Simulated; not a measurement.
A self-consistent single point of Sc₃SnB (Pm-3m, 5 atoms in the cell) with the unnamed code.

Level of theory: PBEsol, PAW files made with PBE (plane waves; the unnamed code).

```
CELL_PARAMETERS angstrom
      4.66421     0.00000     0.00000
      0.00000     4.66421     0.00000
      0.00000     0.00000     4.66421
ATOMIC_POSITIONS crystal
  Sc 0.50000 0.00000 0.50000
  Sc 0.00000 0.50000 0.50000
  Sc 0.50000 0.50000 0.00000
  Sn 0.00000 0.00000 0.00000
  B  0.50000 0.50000 0.50000
```

Reference input (self-consistent single point, DFT, LDA (PW92), plane waves, PAW files made with PBE): kpoints.mp_grid.grid = 6 6 6; hamiltonian.xc = lda; hamiltonian.pseudopotentials = {kind: paw} (the program's default PAW files); scf.occupations.method = fermi_dirac; scf.occupations.width = 0.1 eV. This run's input differs from it in these lines:

Unnamed-code input:
```diff
@@ -14,3 +14,3 @@
 hamiltonian:
-  xc: lda
+  xc: pbesol
   pseudopotentials: { paw: { folder: ./paw }, kind: paw }
```

Log, with long lists cut:

```
SCF iter   1: F=—  HF=-12444.556563 eV  |F-HF|=—  |Δ(HF+E_count)|=         —  Δρ=7.64e-2  dr2=1.83e1  ethr=3.10e-3  ⟨swp⟩=5.4  Hψ=2536  notcnv=0
all-band conjugate gradients solve this SCF's bands
preconditioner: auto → Kerker (q_TF=auto, 2.425 Å⁻¹)
SCF iter   2: F=—  HF=-12441.018305 eV  |F-HF|=—  |Δ(HF+E_count)|=    3.54e0  Δρ=3.42e-2  dr2=4.53e0  ethr=3.10e-3  ⟨swp⟩=2.9  Hψ=1155  notcnv=0
   [... lines left out ...]
SCF iter   6: F=—  HF=-12439.816849 eV  |F-HF|=—  |Δ(HF+E_count)|=   2.48e-4  Δρ=3.37e-4  dr2=1.66e-4  ethr=2.13e-6  ⟨swp⟩=2.0  Hψ=862  notcnv=0
SCF iter   7: F=—  HF=-12439.816790 eV  |F-HF|=—  |Δ(HF+E_count)|=   5.89e-5  Δρ=6.38e-5  dr2=3.58e-6  ethr=3.33e-7  ⟨swp⟩=2.0  Hψ=858  notcnv=0
SCF iter   8: F=—  HF=-12439.816678 eV  |F-HF|=—  |Δ(HF+E_count)|=   1.12e-4  Δρ=1.58e-5  dr2=2.36e-7  ethr=7.16e-9  ⟨swp⟩=2.0  Hψ=878  notcnv=0
SCF iter   9: F=-12439.816678 eV  HF=-12439.816678 eV  |F-HF|=4.05e-9  |Δ(HF+E_count)|=  1.60e-10  Δρ=3.10e-6  dr2=1.15e-8  ethr=2.00e-10  ⟨swp⟩=7.0  Hψ=2541  notcnv=0
SCF 1 converged in 9 iterations: F = -12439.816678 eV  dr2 = 1.15e-8
Free energy (F): -12439.816678 eV
Internal energy: -12439.768032 eV  (E = F + TS)
E sigma→0 (E₀):  -12439.792355 eV
Entropy (-TS):   -0.048646 eV (-9.729 meV/atom)
Fermi energy:    9.961693 eV
--- Forces (eV/Å), atoms counted from 1 ---
  atom   1  Sc     0.00000000    -0.00000000    -0.00000000
   [... zero for the other atoms too ...]
--- Stress (GPa, compression-positive) ---
       -3.292687      -0.000000       0.000000
        0.000000      -3.292687       0.000000
        0.000000      -0.000000      -3.292687
  P = ⅓ Tr σ = -3.2927 GPa (-32.927 kbar)
  The stress holds the Pulay correction. Without it, at fixed plane waves, as pw.x and ABINIT print it: P = -3.3075 GPa
```

The run converged in 9 iterations. Against the reference run the pressure goes from -6.01 to -3.29 GPa.

The starting cell comes from a database of computed structures (which also holds hypothetical and non-ambient phases and stackings), without a prior relaxation at this level. Its lattice was rescaled by a random factor within 2.5 % of one. With a pressure of about -3 GPa the cell is away from its equilibrium volume at this level. The unnamed code's pressure includes its estimate of the finite-basis (Pulay) stress.
